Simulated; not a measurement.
Step 1 of the relaxation of Pt on the Cu site in fcc Cu, charge 0: positions (Å) and forces (eV/Å). These are PBE, PAW (plane waves to 420 eV) values and carry that method's errors. 6×6×6 shifted k-points, no spin polarisation. The relaxation began from host sites. No random moves were made, so the site's symmetry is held.

```
32
Lattice="7.2600 0.0000 0.0000 0.0000 7.2600 0.0000 0.0000 0.0000 7.2600" Properties=species:S:1:pos:R:3:forces:R:3 pbc="T T T"
Pt     0.0000     0.0000     0.0000    0.0000    0.0000    0.0000
Cu     0.0000     1.8150     1.8150    0.0000    0.2964    0.2964
Cu     1.8150     0.0000     1.8150    0.2964    0.0000    0.2964
Cu     1.8150     1.8150     0.0000    0.2964    0.2964    0.0000
Cu     0.0000     0.0000     3.6300    0.0000    0.0000    0.0000
Cu     0.0000     1.8150     5.4450    0.0000    0.2964   -0.2964
Cu     1.8150     0.0000     5.4450    0.2964    0.0000   -0.2964
Cu     1.8150     1.8150     3.6300    0.0049    0.0049    0.0000
Cu     0.0000     3.6300     0.0000    0.0000    0.0000    0.0000
Cu     0.0000     5.4450     1.8150    0.0000   -0.2964    0.2964
Cu     1.8150     3.6300     1.8150    0.0049    0.0000    0.0049
Cu     1.8150     5.4450     0.0000    0.2964   -0.2964    0.0000
Cu     0.0000     3.6300     3.6300    0.0000    0.0000    0.0000
Cu     0.0000     5.4450     5.4450    0.0000   -0.2964   -0.2964
Cu     1.8150     3.6300     5.4450    0.0049    0.0000   -0.0049
Cu     1.8150     5.4450     3.6300    0.0049   -0.0049    0.0000
Cu     3.6300     0.0000     0.0000    0.0000    0.0000    0.0000
Cu     3.6300     1.8150     1.8150    0.0000    0.0049    0.0049
Cu     5.4450     0.0000     1.8150   -0.2964    0.0000    0.2964
Cu     5.4450     1.8150     0.0000   -0.2964    0.2964    0.0000
Cu     3.6300     0.0000     3.6300    0.0000    0.0000    0.0000
Cu     3.6300     1.8150     5.4450    0.0000    0.0049   -0.0049
Cu     5.4450     0.0000     5.4450   -0.2964    0.0000   -0.2964
Cu     5.4450     1.8150     3.6300   -0.0049    0.0049    0.0000
Cu     3.6300     3.6300     0.0000    0.0000    0.0000    0.0000
Cu     3.6300     5.4450     1.8150    0.0000   -0.0049    0.0049
Cu     5.4450     3.6300     1.8150   -0.0049    0.0000    0.0049
Cu     5.4450     5.4450     0.0000   -0.2964   -0.2964    0.0000
Cu     3.6300     3.6300     3.6300    0.0000    0.0000    0.0000
Cu     3.6300     5.4450     5.4450    0.0000   -0.0049   -0.0049
Cu     5.4450     3.6300     5.4450   -0.0049    0.0000   -0.0049
Cu     5.4450     5.4450     3.6300   -0.0049   -0.0049    0.0000
```

The cell's energy here lies 0.095 eV above the relaxed end, reached after 4 steps.
